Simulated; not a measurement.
## ZnO: carrier doping

Start from ZnO (space group P4_2/mnm, No. 136; a = 5.516 Å, c = 3.240 Å; a cell from a computed database, its experimental status unchecked).

Carriers are added with a uniform background at fixed cell, with the atoms relaxed at each doping and without spin polarisation (magnetic states of the hole-doped cells were not tried); the Fermi–Dirac width is that of 300 K.

Calculations: PBEsol (PAW; 420 eV plane waves; spin-orbit coupling left out).

Notes on the quantities. Fermi level from band edge: Fermi level relative to the doped band's edge (positive inside the band; to 0.05 eV).

```json
[
 {"change": "undoped", "Fermi level from band edge": "–", "gap between the host's bands": "0.70 eV"},
 {"change": "electrons 2.0×10^21 cm⁻³", "Fermi level from band edge": "+1.60 eV", "gap between the host's bands": "0.65 eV"},
 {"change": "electrons 3.0×10^21 cm⁻³", "Fermi level from band edge": "+1.85 eV", "gap between the host's bands": "0.63 eV"},
 {"change": "electrons 5.0×10^21 cm⁻³", "Fermi level from band edge": "+2.30 eV", "gap between the host's bands": "0.58 eV"},
 {"change": "electrons 1.0×10^22 cm⁻³", "Fermi level from band edge": "+3.10 eV", "gap between the host's bands": "0.47 eV"},
 {"change": "holes 2.0×10^21 cm⁻³", "Fermi level from band edge": "+0.25 eV", "gap between the host's bands": "0.80 eV"},
 {"change": "holes 3.0×10^21 cm⁻³", "Fermi level from band edge": "+0.30 eV", "gap between the host's bands": "0.84 eV"},
 {"change": "holes 5.0×10^21 cm⁻³", "Fermi level from band edge": "+0.35 eV", "gap between the host's bands": "0.93 eV"},
 {"change": "holes 1.0×10^22 cm⁻³", "Fermi level from band edge": "+0.45 eV", "gap between the host's bands": "1.14 eV"}
]
```

Charged cell with a jellium background: band edges are those of the host's band count, energies are not comparable with the neutral cell, and many-body gap narrowing is missing. Whether these cells are dynamically stable was not tested. This is not the structure that ZnO has at room temperature and ambient pressure.
